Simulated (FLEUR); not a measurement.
## FLEUR on NdGe2Rh2 (I4/mmm, 5 atoms in the cell)

A self-consistent loop that ran out of its 60 iterations just short of the threshold, and attempts to fix it. Method: DFT, PBEsol, all-electron FLAPW (FLEUR), scalar-relativistic valence.

The input file:

```xml
<?xml version="1.0" encoding="UTF-8" standalone="no"?>
<fleurInput fleurInputVersion="0.39">
   <comment>
      Nd(GeRh)2 crystal                                                                                   
   </comment>
   <calculationSetup>
      <cutoffs Kmax="3.8" Gmax="13.3" GmaxXC="13.3" numbands="0"/>
      <scfLoop itmax="60" minDistance="0.00001" maxIterBroyd="15" imix="Anderson" alpha="0.05" precondParam="0.0" spinf="2.0"/>
      <coreElectrons ctail="T" frcor="F" kcrel="0" coretail_lmax="0"/>
      <xcFunctional name="PBEs" relativisticCorrections="F"/>
      <magnetism jspins="2"/>
      <soc l_soc="F" theta="0.0" phi="0.0" spav="F"/>
      <expertModes spex="0" secvar="F"/>
      <geometryOptimization l_f="T" forcealpha="1.0" forcemix="BFGS" epsdisp="0.00001" epsforce="0.00001"/>
      <ldaU l_linMix="F" mixParam="0.05" spinf="1.0"/>
   </calculationSetup>
   <cell>
      <bzIntegration valenceElectrons="72.0" mode="hist" fermiSmearingEnergy="0.00367493">
         <kPointListSelection listName="default-1"/>
         <!-- k-points included here -->
         <xi:include xmlns:xi="http://www.w3.org/2001/XInclude" href="kpts.xml"> </xi:include>
      </bzIntegration>
      <!-- symmetry operations included here -->
      <xi:include xmlns:xi="http://www.w3.org/2001/XInclude" href="sym.xml"> </xi:include>
      <bulkLattice scale="1.0">
         <bravaisMatrix>
            <row-1>   -3.9286933698902842     3.9286933698902842     9.8818125425420575</row-1>
            <row-2>    3.9286933698902842    -3.9286933698902842     9.8818125425420575</row-2>
            <row-3>    3.9286933698902842     3.9286933698902842    -9.8818125425420575</row-3>
         </bravaisMatrix>
      </bulkLattice>
   </cell>
   <atomSpecies>
      <species name="Neodymium 3.000" element="Nd" atomicNumber="60">
         <mtSphere radius="2.68" gridPoints="925" logIncrement="0.014"/>
         <atomicCutoffs lmax="10" lnonsphr="8"/>
         <electronConfig flipSpins="F">
            <coreConfig>(1s1/2) (2s1/2) (2p1/2) (2p3/2) (3s1/2) (3p1/2) (3p3/2) (4s1/2) (3d3/2) (3d5/2) (4p1/2) (4p3/2) (4d3/2) (4d5/2)</coreConfig>
            <valenceConfig>(5s1/2) (5p1/2) (5p3/2) (6s1/2) (4f5/2) (4f7/2)</valenceConfig>
            <stateOccupation state="(4f5/2)" spinUp="1.2142857142857" spinDown="0.5"/>
            <stateOccupation state="(4f7/2)" spinUp="2.2857142857143" spinDown="0.0"/>
         </electronConfig>
         <energyParameters s="6" p="6" d="5" f="4"/>
         <lo type="SCLO" l="0" n="5" eDeriv="0"/>
         <lo type="SCLO" l="1" n="5" eDeriv="0"/>
      </species>
      <species name="Germanium (Ge)" element="Ge" atomicNumber="32">
         <mtSphere radius="2.16" gridPoints="747" logIncrement="0.017"/>
         <atomicCutoffs lmax="8" lnonsphr="6"/>
         <electronConfig flipSpins="F">
            <coreConfig>(1s1/2) (2s1/2) (2p1/2) (2p3/2) (3s1/2) (3p1/2) (3p3/2)</coreConfig>
            <valenceConfig>(4s1/2) (3d3/2) (3d5/2) (4p1/2) (4p3/2)</valenceConfig>
            <stateOccupation state="(4p1/2)" spinUp="0.3333333333" spinDown="0.3333333333"/>
            <stateOccupation state="(4p3/2)" spinUp="0.6666666667" spinDown="0.6666666667"/>
         </electronConfig>
         <energyParameters s="4" p="4" d="3" f="4"/>
         <lo type="HELO" l="2" n="4" eDeriv="0"/>
      </species>
      <species name="Rhodium (Rh)" element="Rh" atomicNumber="45">
         <mtSphere radius="2.16" gridPoints="747" logIncrement="0.017"/>
         <atomicCutoffs lmax="8" lnonsphr="6"/>
         <electronConfig flipSpins="F">
            <coreConfig>(1s1/2) (2s1/2) (2p1/2) (2p3/2) (3s1/2) (3p1/2) (3p3/2) (4s1/2) (3d3/2) (3d5/2)</coreConfig>
            <valenceConfig>(4p1/2) (4p3/2) (5s1/2) (4d3/2) (4d5/2)</valenceConfig>
            <stateOccupation state="(5s1/2)" spinUp="0.5" spinDown="0.5"/>
            <stateOccupation state="(4d3/2)" spinUp="1.6" spinDown="1.6"/>
            <stateOccupation state="(4d5/2)" spinUp="2.4" spinDown="2.4"/>
         </electronConfig>
         <energyParameters s="5" p="5" d="4" f="4"/>
         <lo type="SCLO" l="1" n="4" eDeriv="0"/>
      </species>
   </atomSpecies>
   <atomGroups>
      <atomGroup species="Neodymium 3.000">
         <relPos label="                   1">.0000000000 .0000000000 .0000000000</relPos>
         <force calculate="T" relaxXYZ="TTT"/>
      </atomGroup>
      <atomGroup species="Germanium (Ge)">
         <relPos label="                   2">-.3751600000 -.3751600000 .0000000000</relPos>
         <relPos label="                   3">.3751600000 .3751600000 .0000000000</relPos>
         <force calculate="T" relaxXYZ="TTT"/>
      </atomGroup>
      <atomGroup species="Rhodium (Rh)">
         <relPos label="                   4">-1.000/4.000 1.000/4.000 1.000/2.000</relPos>
         <relPos label="                   5">1.000/4.000 -1.000/4.000 1.000/2.000</relPos>
         <force calculate="T" relaxXYZ="TTT"/>
      </atomGroup>
   </atomGroups>
   <output dos="F" band="F" slice="F">
      <checks vchk="F" cdinf="F"/>
      <bandDOS minEnergy="-.5*Htr" maxEnergy="0.5*Htr" sigma="0.015" storeEVData="T"/>
      <vacuumDOS vacdos="F" integ="F" star="F" nstars="0" locx1="0.0" locy1="0.0" locx2="0.0" locy2="0.0" nstm="0" tworkf="0.0"/>
      <unfoldingBand unfoldBand="F" supercellX="1" supercellY="1" supercellZ="1"/>
      <plotting iplot="0" polar="F">
         <plot TwoD="T" vec1="  1.0  0.0  0.0" vec2="  0.0  1.0  0.0" vec3="  0.0  0.0  1.0" zero="  0.0  0.0  0.0" file="plot"/>
      </plotting>
      <chargeDensitySlicing numkpt="0" minEigenval="0.0" maxEigenval="0.0" nnne="0" pallst="F"/>
      <specialOutput eonly="F"/>
      <magneticCircularDichroism mcd="F" energyLo="-10.0" energyUp="0.0"/>
   </output>
  <!-- We include the file relax.xml here to enable relaxations (see documentation) -->
  <xi:include xmlns:xi="http://www.w3.org/2001/XInclude" href="relax.xml"> <xi:fallback/> </xi:include>
</fleurInput>

<!--
Command line when calling inpgen (only for documentation purposes):
inpgen -f inp.txt

Initial (original) inpgen input (only for documentation purposes):
Nd(GeRh)2 crystal
&input film=f /
-2.0789750000 2.0789750000 5.2292300000
2.0789750000 -2.0789750000 5.2292300000
2.0789750000 2.0789750000 -5.2292300000
1.8897261246
1.0 1.0 1.0

5
60 0.0000000000 0.0000000000 0.0000000000 : 3.00
32 0.6248400000 0.6248400000 0.0000000000 : 0.00
32 0.3751600000 0.3751600000 0.0000000000 : 0.00
45 0.7500000000 0.2500000000 0.5000000000 : 0.00
45 0.2500000000 0.7500000000 0.5000000000 : 0.00

&comp jspins=2 /
&exco xctyp='PBEs' /
&kpt div1=5 div2=5 div3=5 /
&end /
-->
```

Output, abridged:

```
 Iteration:     1   Distance:      50.85564021 me/bohr^3
 Iteration:     2   Distance:      22.36242053 me/bohr^3
 Iteration:     3   Distance:      25.08438434 me/bohr^3
 Iteration:     4   Distance:      44.48262960 me/bohr^3
 Iteration:     5   Distance:      59.72250346 me/bohr^3
   [... 51 lines left out ...]
 Iteration:    57   Distance:       0.00002278 me/bohr^3
 Iteration:    58   Distance:       0.00002324 me/bohr^3
 Iteration:    59   Distance:       0.00002057 me/bohr^3
 Iteration:    60   Distance:       0.00001945 me/bohr^3
 Run finished successfully
 Stop message:
   all done

[file out, last iteration]
             iter=     60
[...]
          total density-effective poten   -3.8667764216E+04
          total charge density-energy d   -6.4939882016E+02
 Updated energy parameters for spin:           1
 Updated energy parameters for spin:           2
[...]
 fermi energy and band-weighting factors:

[...]
FERMIE:
   [... lines left out ...]
          first approx. to ef    (T=0)  :   0.423473 htr   (energy of the highest occ. eigenvalue)
FERHIS:  Fermi-Energy by histogram:
          bandgap                     :   0.000050 htr
          charge neutrality (T=0)     :   0.056000    (zero if the highest occ. eigenvalue is "entirely" occupied)
     EF_NEWTON:  Adjust Fermi-Energy by Newton-Method.
 Direct bandgap for spin            1 :    3.1352618491664597E-004  Htr
 Direct bandgap for spin            2 :    3.5602364756607274E-003  Htr
 ---->    free energy=                    -23387.6706647803 htr
   [... lines left out ...]
 ***** TOTAL FORCES ON ATOMS *****
 TOTAL FORCE FOR ATOM TYPE=  1  X=  0.000   Y=  0.000   Z=  0.000
                       FX_TOT= 0.000000 FY_TOT= 0.000000 FZ_TOT= 0.000000
 TOTAL FORCE FOR ATOM TYPE=  2  X=  0.000   Y=  0.000   Z= -7.415
                       FX_TOT= 0.000000 FY_TOT= 0.000000 FZ_TOT= 0.002773
 TOTAL FORCE FOR ATOM TYPE=  3  X=  3.929   Y=  0.000   Z= -4.941
                       FX_TOT= 0.000000 FY_TOT= 0.000000 FZ_TOT= 0.000000
No new postions, force convergence required= 0.00001; max force distance= 0.00000
---->    distance of charge densities for spin  1                 it=   60:     0.000018 me/bohr**3
---->    distance of charge densities for spin  2                 it=   60:     0.000006 me/bohr**3
---->    distance of charge densities for it=   60:     0.000019 me/bohr**3
---->    distance of spin densities for it=   60:     0.000019 me/bohr**3
GENERALIZED ANDERSON MIXING: alpha=   0.05000 History-length=3
     ******* it= 60  is completed********
```

Which changes of the SCF settings fix it?

This is not unique; one that fits is Convergence came with: imix: Anderson → rPulay; imix: Anderson → Pulay. They agree within 1 meV/atom. The Anderson run was itself nearly there (0.000019 against the threshold of 0.00001 me/bohr^3), and rPulay needed all 60 iterations, so a higher itmax would probably do as well.

```
change                      ending  iterations  energy (eV/atom)  net moment (μB/atom)
-----------------------  ---------  ----------  ----------------  --------------------
imix: Anderson → rPulay  converged          60      -127282.1880                  0.70
imix: Anderson → Pulay   converged          51      -127282.1880                  0.70
```

The starting cell comes from a database of computed structures (which also holds hypothetical and non-ambient phases and stackings), without a prior relaxation at this level. Spin-orbit coupling is off. With one Nd per cell, only ferromagnetic order was run, and no U was set on the Nd 4f shell.
